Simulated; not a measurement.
Start from SnS₂ in the CdI2 type structure (space group P-3m1, No. 164; a = 3.6609 Å, c = 5.9642 Å; layered, stacked along the Cartesian z axis). Axes: x lies along a and z along c of the hexagonal cell.

The values are results of Kohn–Sham DFT with the r2SCAN+rVV10 functional, run with PAW and 500 eV plane waves, scalar-relativistic without spin-orbit coupling, not measurements.

Perturbation: compressive biaxial strain of 3.86 % in the plane normal to [001], as in epitaxy on a mismatched substrate; the out-of-plane cell vector and the atoms relax.

**Question.** Predict the new in-plane stress and out-of-plane strain.

**Answer.** The mean in-plane stress (compression positive) is +7.4 GPa; the out-of-plane strain amounts to +2.81 %.

Whether these cells are dynamically stable was not tested.
